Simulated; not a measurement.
A structure of (Al,Ga)N alloy cell Al5Ga3N8 (zinc blende start) off equilibrium:

```
CELL_PARAMETERS angstrom
      0.00000     4.45589     4.45589
      4.45589     0.00000     4.45589
      4.45565     4.45565     0.00024
ATOMIC_POSITIONS crystal
  Ga 0.00083 0.99997 0.99924
  Al 0.99998 0.99964 0.50040
  Al 0.00017 0.50017 0.99948
  Al 0.99998 0.49998 0.50040
  Ga 0.49997 0.99997 0.99924
  Al 0.49968 0.99968 0.50095
  Ga 0.49997 0.50083 0.99924
  Al 0.49964 0.49998 0.50040
  N  0.11955 0.13029 0.13062
  N  0.12763 0.12777 0.61683
  N  0.11955 0.61954 0.13062
  N  0.12502 0.62502 0.62493
  N  0.62221 0.12221 0.13336
  N  0.62777 0.12777 0.61683
  N  0.63029 0.61954 0.13062
  N  0.62777 0.62763 0.61683
```

Computed with PBE (plane waves to 420 eV, PAW). Spin–orbit coupling is left out. Its k-point mesh 4×4×4, Fermi–Dirac width 0.01 eV.

Problem. What forces act on the atoms (eV/Å, in the order given), and what is the pressure?

Solution. 
```tsv
atom	Fx	Fy	Fz
Ga1	0.049	-0.009	-0.049
Al2	-0.001	0.001	-0.001
Al3	-0.001	-0.001	0.001
Al4	0.001	0.001	0.001
Ga5	0.049	0.049	0.009
Al6	-0.011	-0.011	0.011
Ga7	-0.009	0.049	-0.049
Al8	0.001	-0.001	-0.001
N9	0.050	-0.030	0.030
N10	-0.048	-0.008	0.048
N11	-0.030	-0.030	-0.050
N12	0.024	0.024	-0.024
N13	0.011	0.011	-0.011
N14	-0.048	-0.048	0.008
N15	-0.030	0.050	0.030
N16	-0.008	-0.048	0.048
```

Pressure: 0.20 GPa.
